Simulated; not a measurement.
Na2S: response to strain

The reference is Na$_{2}$S in the anti-fluorite structure (space group Fm-3m, No. 225; a = 6.568 Å). Axes: x, y, z lie along the cube axes.

Strains are applied to the cell and any free atomic positions relax.

Method: PBE (PAW, without spin-orbit coupling).

Notes on the quantities. pressure: mean of the normal stresses, compression positive.

```json
[
 {"change": "base", "shortest interatomic distance": "2.844 Å", "pressure": "0.00 GPa", "band gap": "2.45 eV"},
 {"change": "uniaxial strain ε_zz = −2.00 %", "shortest interatomic distance": "2.825 Å", "pressure": "0.59 GPa", "band gap": "2.49 eV"},
 {"change": "uniaxial strain ε_zz = −1.50 %", "shortest interatomic distance": "2.830 Å", "pressure": "0.44 GPa", "band gap": "2.48 eV"},
 {"change": "uniaxial strain ε_zz = −0.50 %", "shortest interatomic distance": "2.839 Å", "pressure": "0.14 GPa", "band gap": "2.46 eV"},
 {"change": "uniaxial strain ε_zz = +0.50 %", "shortest interatomic distance": "2.849 Å", "pressure": "-0.14 GPa", "band gap": "2.43 eV"},
 {"change": "uniaxial strain ε_zz = +1.00 %", "shortest interatomic distance": "2.854 Å", "pressure": "-0.27 GPa", "band gap": "2.41 eV"},
 {"change": "uniaxial strain ε_zz = +1.50 %", "shortest interatomic distance": "2.858 Å", "pressure": "-0.41 GPa", "band gap": "2.39 eV"},
 {"change": "uniaxial strain ε_zz = +2.00 %", "shortest interatomic distance": "2.863 Å", "pressure": "-0.53 GPa", "band gap": "2.37 eV"},
 {"change": "uniaxial strain ε_zz = +2.50 %", "shortest interatomic distance": "2.868 Å", "pressure": "-0.66 GPa", "band gap": "2.35 eV"},
 {"change": "uniaxial strain ε_zz = +3.00 %", "shortest interatomic distance": "2.873 Å", "pressure": "-0.78 GPa", "band gap": "2.33 eV"}
]
```

Whether these cells are dynamically stable was not tested.
